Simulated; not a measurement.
**La2O3: pressure 15 GPa**

Start from La₂O₃ (space group P-3m1, No. 164; a = 3.940 Å, c = 6.188 Å).

Modification: a hydrostatic pressure of 15 GPa.

Calculations: PBE, spin-orbit coupling left out, earlier PAW set. Γ-centred 10×10×6 mesh, Fermi–Dirac width 0.05 eV.

```tsv
quantity	base	changed	shift
volume per atom	16.64 Å³	14.87 Å³	-1.77 Å³
density	6.50 g/cm³	7.28 g/cm³	+0.775 g/cm³
lattice parameter a	3.940 Å	3.869 Å	-0.071 Å
c/a ratio	1.570	1.482	-0.088
enthalpy H = E + PV relative to the base's energy	–	+1.47 eV/atom	–
band gap	3.83 eV	3.84 eV	+0.003 eV
gap character	indirect, L → M	indirect, L → K	–
smallest direct gap	3.97 eV	3.95 eV	-0.02 eV
width of the top valence band	0.36 eV	0.49 eV	+0.123 eV
electron mass (principal values)	–	1.2, 1.3, 1.3 mₑ (at K)	–
```

Final structure:

```
CELL_PARAMETERS angstrom
      3.86911     0.00000     0.00000
     -1.93456     3.35075     0.00000
      0.00000     0.00000     5.73524
ATOMIC_POSITIONS crystal
  La 0.33333 0.66667 0.23843
  La 0.66667 0.33333 0.76157
  O  0.00000 0.00000 0.00000
  O  0.33333 0.66667 0.65144
  O  0.66667 0.33333 0.34856
```

Load acts through the strain it causes; cell and atoms are relaxed under it. Masses are band curvatures over ±0.01 Å⁻¹ around the edge. No phonon test of stability was made. No other phases were tried under pressure.
